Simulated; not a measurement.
The starting structures come from a database of crystals and need not be the phases stable at ambient conditions.

By PBEsol, the system below comes out a metal.

Without scattering a metal conducts by its projected Fermi surface.

Consider the following.

```
MnS
1.0
    3.49801     0.00000     0.00000
    0.00000     3.49801     0.00000
    1.74900     1.74900     2.47347
Mn S
1 1
Direct
  0.00000   0.00000   0.00000
  0.75000   0.25000   0.50000
```

Space group of this cell: F-43m, zinc blende. The cell is taken as given; by PBEsol its mean pressure is -3.0 GPa.

Signs of the converged moments (0: under 0.4 μB), in the order of the atoms: 0 0.

The current flows along the normal of the first two printed cell vectors, the (001) plane of the conventional cell. No spin-orbit coupling; the value is a mean over 0.1 eV about the Fermi level. The run is spin-polarised. It started from 4 μB on Mn, which collapsed to a weak ferromagnetic moment of 0.23 μB; other magnetic states were not tried. The cell is hypothetical: real zinc-blende MnS has a much larger cell and is a high-spin antiferromagnetic semiconductor, so the value holds only for this nearly non-magnetic metallic state.

Problem. Estimate the ballistic conductance per area that PBEsol returns for this system.

Solution. 0.78 × 10¹⁵ S/m² for both spins, 0.29 from spin up and 0.49 from spin down (polarisation -26 %).
